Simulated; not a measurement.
Cell and atoms of amorphous Si24O47F2:

```
CELL_PARAMETERS angstrom
     10.60368     0.00000     0.00000
      0.00000    10.60368     0.00000
      0.00000     0.00000    10.60368
ATOMIC_POSITIONS crystal
  Si 0.45749 0.81372 0.70819
  Si 0.33949 0.24751 0.17921
  Si 0.13639 0.47987 0.84410
  Si 0.68043 0.75786 0.89293
  Si 0.22259 0.74797 0.33587
  Si 0.81762 0.51297 0.46700
  Si 0.92234 0.04044 0.40620
  Si 0.84209 0.09993 0.13868
  Si 0.22558 0.74911 0.90476
  Si 0.54282 0.55827 0.56094
  Si 0.29752 0.26959 0.87885
  Si 0.02537 0.17648 0.77089
  Si 0.94660 0.84601 0.02484
  Si 0.93153 0.75655 0.32093
  Si 0.18800 0.16687 0.41432
  Si 0.05720 0.37088 0.57747
  Si 0.57230 0.09158 0.27047
  Si 0.90090 0.33675 0.97005
  Si 0.39446 0.96101 0.46290
  Si 0.66195 0.48331 0.90758
  Si 0.71167 0.23023 0.48315
  Si 0.54031 0.31285 0.71420
  Si 0.40176 0.52915 0.29551
  Si 0.47728 0.64698 0.04631
  O  0.47921 0.68301 0.62619
  O  0.27345 0.42156 0.88087
  O  0.47321 0.62192 0.19648
  O  0.09663 0.82815 0.96712
  O  0.32200 0.81200 0.79352
  O  0.53084 0.51343 0.98489
  O  0.86816 0.24457 0.08983
  O  0.63932 0.35932 0.82152
  O  0.69281 0.06103 0.17386
  O  0.11918 0.44509 0.69565
  O  0.37284 0.39078 0.23185
  O  0.88605 0.88889 0.39263
  O  0.15866 0.30881 0.47598
  O  0.50867 0.97592 0.35596
  O  0.27125 0.60232 0.33399
  O  0.82581 0.80161 0.93119
  O  0.30707 0.23485 0.02855
  O  0.31303 0.09362 0.47167
  O  0.58921 0.75103 0.01932
  O  0.95781 0.47647 0.52364
  O  0.44815 0.92902 0.60481
  O  0.33506 0.69192 0.00152
  O  0.17078 0.19811 0.82100
  O  0.02944 0.42422 0.94466
  O  0.62677 0.23159 0.61398
  O  0.76771 0.36791 0.43624
  O  0.78916 0.44224 0.98359
  O  0.30393 0.84062 0.42672
  O  0.22075 0.19410 0.26446
  O  0.49231 0.52674 0.41889
  O  0.69520 0.61483 0.83341
  O  0.99378 0.24387 0.63683
  O  0.81711 0.11533 0.49318
  O  0.91936 0.10421 0.26876
  O  0.91217 0.23005 0.85936
  O  0.84878 0.62935 0.36406
  O  0.07518 0.73779 0.37282
  O  0.07030 0.06936 0.44490
  O  0.48996 0.43953 0.64409
  O  0.42133 0.24103 0.78701
  O  0.46081 0.15435 0.18760
  O  0.58929 0.83641 0.79168
  O  0.61565 0.19851 0.36945
  O  0.69920 0.56875 0.55312
  O  0.93239 0.77397 0.16482
  O  0.91190 0.99626 0.04685
  O  0.14628 0.63140 0.84696
  F  0.00780 0.02862 0.75507
  F  0.23154 0.81230 0.19998
```

Methods: PBE, scalar-relativistic without spin-orbit coupling; r2SCAN, scalar-relativistic without spin-orbit coupling. Neutral PBE cell, which sets geometry, pressure and energy: sampling: a 2×2×2 Γ-centred mesh; Fermi-Dirac width 0.02 eV; no spin polarisation.

A CHGNet melt-quench gave the starting glass, which DFT then relaxed. O and F atoms were pushed apart under 1.9 Å during the dynamics, to hinder bonds among them. The hot cell started wider than the set density and was brought back towards it in steps. It is the lowest in DFT energy of 2 quenches. It is a model cell: composition and starting density were chosen by hand, and all elements were melted together. No dispersion term was used. Its density started from a set value of 2.04 and ended at 2.04 g/cm³. The simulated quench (nominally 150 K/ps over its main leg) is rapid and tends to freeze in more defects than a deposited or slowly cooled glass has. Values belong to this one cell and scatter from quench to quench. The volume was held where the preparation left it.

Problem. Give the pressure, the energy against reference phases and the spacing of the highest filled and lowest empty levels.

Solution. 
- Pressure on a 2×2×2 Γ-centred mesh: -4.00 GPa
- Largest force and stress component on that mesh (the relaxation ran on the zone centre alone): 0.03 eV/Å and 7.0 GPa
- Energy relative to alpha cristobalite + SiF4 (I-43m) (lowest mix at this level among the phases computed, not always the ambient ones): 0.108 eV/atom
- Gap on a 2×2×2 Γ-centred mesh (PBE): 4.78 eV
- Gap at the zone centre (PBE): 4.80 eV
- Gap at the zone centre (r2SCAN): 5.54 eV
- Distance between the nearest levels spread over more than a fifth of the atoms or a third of the atoms of their main element (six at least) (PBE, zone centre): 4.80 eV

Problem. At PBE and the zone centre, how localised are the states just below and above the Fermi level (participation number: the atoms over which a state spreads)?

Solution. The highest filled state is spread over 31.1 atoms' worth, largest on O58, with weights by element (charge in smoothed Voronoi cells) O 0.97, Si 0.03, F 0.00. The lowest empty state is spread over 46.1 atoms' worth, largest on Si9, with weights by element (charge in smoothed Voronoi cells) O 0.61, Si 0.37, F 0.02.

Cut-offs for bonds: Si-Si 2.60 Å, Si-O 1.92 Å, Si-F 2.02 Å, O-O 1.58 Å, O-F 1.48 Å, F-F 1.37 Å. Two cations that share two anions don't count as bonded, nor two that share one unless they lie closer than Si-Si 2.38 Å.

Added carriers, by the program with PBE, scalar-relativistic without spin-orbit coupling on the zone centre alone. Charged cells keep the cell fixed and stand in a uniform background, with no image correction, at a width of 0.01 eV; where the count is odd the moment is locked at 1 μB, unless the neutral cell bore moments. Each starts from the undistorted neutral geometry alone. PBE's self-interaction favours spread-out carriers, so it can miss traps that a hybrid finds.

Problem. What happens at PBE when the cell takes an extra electron and the atoms relax?

Solution. Relaxation lowers the charged cell by 0.20 eV. The largest moves are O69 0.47 Å, O28 0.41 Å, O29 0.39 Å, O25 0.33 Å. The level that holds the added charge spreads over 3.6 atoms' worth, most on Si9 (weight 0.49): a localised (trapped) carrier, which neighbours of that atom can share. Bonds broken: Si9-O28. Made neutral again at that geometry, the cell lies +1.95 eV from the neutral start.

Problem. What happens at PBE when the cell takes a hole and the atoms relax?

Solution. Relaxation lowers the charged cell by 0.03 eV. The largest moves are Si12 0.02 Å, O46 0.02 Å, O44 0.02 Å, O55 0.02 Å. The level that was emptied spreads over 33.7 atoms' worth, most on O46 (weight 0.05): a carrier spread over the cell. No bond crosses its cut-off with a change of over 0.15 Å. Made neutral again at that geometry, the cell lies +0.03 eV from the neutral start.
